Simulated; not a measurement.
C49 TiSi2 (0 1 0) on Si0.75Ge0.25, ordered (0 0 1), Ga on 2 of 4 substrate sites at each interface (film strained to the substrate, started from cuts of the bulks and a machine-learned relaxation; slabs Ge8Si32Ga4 and Ti20Si40, which can lie off the formulas)

A periodic stack without vacuum, C49 TiSi2 (0 1 0) on Si0.75Ge0.25, ordered (0 0 1), Ga on 2 of 4 substrate sites at each interface (film strained to the substrate, started from cuts of the bulks and a machine-learned relaxation; slabs Ge8Si32Ga4 and Ti20Si40, which can lie off the formulas): substrate slab Ge8Si32Ga4, film Ti20Si40, surface cells [[-1, 1], [-1, -1]] and [[1, 2], [-2, 1]], film strained by -2.2 and -1.4 %, outermost planes GeSi/GeSi and Si/Si as cut, which need not be the usual terminations and can put a slab off its formula.

The start was prepared with a machine-learned potential, and the result is one local minimum, with the in-plane cell held and forces under 0.04 eV/Å; the film can end far from its bulk form.

These are PBE (plane waves to 420 eV, PAW) values and carry that method's errors. Spin–orbit coupling is left out; the runs are not spin-polarised; PBE gaps are too small against experiment. Its k-point mesh 4×4×1, Fermi–Dirac width 0.05 eV.

| Item | Result |
|---|---|
| interface area | 61.2 Å² |
| period | 29.61 Å |
| heights between the nearest atoms of the two slabs at the two interfaces | 1.57 and 1.55 Å |
| Ga–Si contacts across the interfaces within 1.22 times the sum of covalent radii | 8, mean 2.58 Å |
| Ga–Ti contacts across the interfaces within 1.22 times the sum of covalent radii | 8, mean 3.05 Å |
| Si–Ti contacts across the interfaces within 1.22 times the sum of covalent radii | 4, mean 2.72 Å |
| Si–Si contacts across the interfaces within 1.22 times the sum of covalent radii | 4, mean 2.37 Å |
| estimate of the barrier | withheld, since the Fermi level falls at or inside a band of the host, which a slab this thin can't settle |

```xyz
104
Lattice="7.8235 0.0008 -0.1201 0.0010 7.8237 0.1007 -0.7840 2.0139 29.6573" Properties=species:S:1:pos:R:3 pbc="T T T"
Ge     3.7681     4.0405     3.7557
Ge    -0.1096     7.9575     3.7581
Si     3.7656     8.0813     3.7760
Si    -0.1587     4.1444     3.6725
Ga     6.0239     2.1569     0.8688
Ga     2.5165     6.0399     1.0302
Si     1.8260     2.2190     0.9493
Si     5.0933     6.1450     1.0959
Si     5.6639     8.0396     2.3580
Si     1.8171     4.1021     2.3302
Si     1.8575     8.0583     2.3395
Si     5.6522     4.1440     2.2412
Ge     3.8510     4.0023     9.2140
Ge    -0.0679     7.8926     9.3537
Si     3.8575     7.9464     9.2449
Si    -0.0556     4.0808     9.2717
Si     3.7471     2.0971     5.1520
Si    -0.1375     5.9981     5.1581
Si     3.8299     6.0751     5.0643
Si    -0.0941     2.1565     5.0229
Ge     5.8096     2.1052     6.4012
Ge     1.8785     6.0215     6.4915
Si     1.7995     2.1128     6.4792
Si     5.7649     6.0209     6.4307
Si     5.7822     7.9185     7.8493
Si     1.8477     4.0368     7.8634
Si     1.8768     7.9737     7.9215
Si     5.8159     4.0846     7.7996
Ga     3.8809     3.1949    14.6681
Ga     0.0044     7.4417    14.8252
Si     3.9964     8.4574    14.6364
Si     0.0605     3.9340    14.7639
Si     3.8786     2.0084    10.5901
Si    -0.0471     5.9270    10.7819
Si     3.8818     5.9888    10.5901
Si    -0.0130     2.0995    10.5433
Ge     5.9275     2.0498    11.9162
Ge     2.0028     5.9598    12.1212
Si     1.8964     2.0239    11.9014
Si     5.7856     5.9274    11.9879
Si     5.8697     7.8562    13.3539
Si     1.9410     3.8736    13.3690
Si     1.9747     7.9958    13.4846
Si     5.8813     4.0061    13.3906
Ti     3.1555     8.5606    28.2185
Ti     6.2729     2.3900    27.9695
Ti     1.5477     3.9462    28.0572
Ti     4.7461     5.4815    28.0625
Ti     0.0285     7.0720    28.1521
Ti     3.8706     3.1917    24.0386
Ti     6.9966     4.7665    23.9894
Ti     2.3058     6.3318    24.1000
Ti     5.4259     7.8855    24.0813
Ti     0.7462     1.6319    24.0678
Si     3.0789     8.6810    23.5230
Si     6.2077     2.4171    23.4041
Si     1.5184     3.9874    23.4859
Si     4.6386     5.5502    23.4539
Si    -0.0548     7.1204    23.5534
Si     3.8634     3.1379    28.6308
Si     7.1143     4.7210    28.9579
Si     2.3929     6.1411    28.8430
Si     5.5549     7.8458    28.7686
Si     0.7876     9.4606    28.8197
Si     2.3392     2.3827    26.0850
Si     5.4589     3.9568    26.0572
Si     0.7644     5.5193    26.1361
Si     3.8982     7.0816    26.1343
Si     7.0385     8.6451    26.0937
Si     4.6884     9.4283    26.1536
Si    -0.0278     3.1736    26.1139
Si     3.1163     4.7409    26.0957
Si     6.2522     6.2961    26.0734
Si     1.5542     7.8568    26.1869
Ti     2.2652     2.4491    21.2289
Ti     5.3896     4.0095    21.2038
Ti     0.7018     5.5794    21.3121
Ti     3.8210     7.1501    21.2588
Ti     6.9524     8.7094    21.2359
Ti     4.4921     1.7244    17.0965
Ti    -0.1461     3.3149    17.2926
Ti     3.0001     4.8389    17.2494
Ti     6.1405     6.4173    17.2383
Ti     1.4071     7.9415    17.2975
Si     2.0857     2.5046    16.5699
Si     5.3876     4.1165    16.4509
Si     0.6525     5.5925    16.3621
Si     3.7726     7.1561    16.5855
Si     6.8763     8.8374    16.6586
Si     4.6197     1.6581    21.7848
Si    -0.0765     3.2196    21.8768
Si     3.0548     4.7874    21.8360
Si     6.1781     6.3572    21.8127
Si     1.4870     7.9234    21.9105
Si     3.0128     8.7365    19.2535
Si     6.1318     2.4742    19.1340
Si     1.4473     4.0455    19.2402
Si     4.5745     5.5975    19.2002
Si    -0.1106     7.1708    19.2957
Si     3.7881     3.2592    19.1639
Si     6.9226     4.8378    19.1688
Si     2.2263     6.3816    19.2478
Si     5.3612     7.9442    19.2088
Si     0.6692     1.6936    19.2155
```
